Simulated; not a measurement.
The parent structure is PtSe2 in the CdI2 type structure (space group P-3m1, No. 164; a = 3.7307 Å, c = 5.2561 Å; layered, stacked along the Cartesian z axis).

The values are results of plane-wave PAW DFT at the r2SCAN+rVV10 level (unnamed code 500 eV), no SOC, not measurements.

Before the change:

| Item | Value |
|---|---|
| Band gap | zero |

The change: a free-standing slab of 1 layer (3 atoms, 3 a layer) is cut normal to the stacking axis, with 15 Å of vacuum and the in-plane cell relaxed.

### Question
Predict the new excess energy per area of both faces.

### Answer
The excess energy per area of both faces (slab less bulk energy over the cell's area: twice a surface energy) comes out as 0.36 J/m² (uncertain by up to 0.04 J/m²).

### Question
Estimate the effect on the gap character.

### Answer
The gap character comes out as indirect, from a point close to Γ → Γ–M (46 % along). The valence band is nearly flat around Γ, which lies only about 0.003 eV below the maximum.

### Question
Estimate the effect on the band gap.

### Answer
The band gap goes from zero to 1.57 eV.

The excess energy carries the mismatch between the slab's and the bulk's meshes. With Pt present, leaving out spin-orbit coupling can change the band edges. Whether these cells are dynamically stable was not tested. The final runs are not spin-polarised. Bulk PtSe2 is a semimetal: its valence and conduction bands overlap, here by about 0.2 eV.
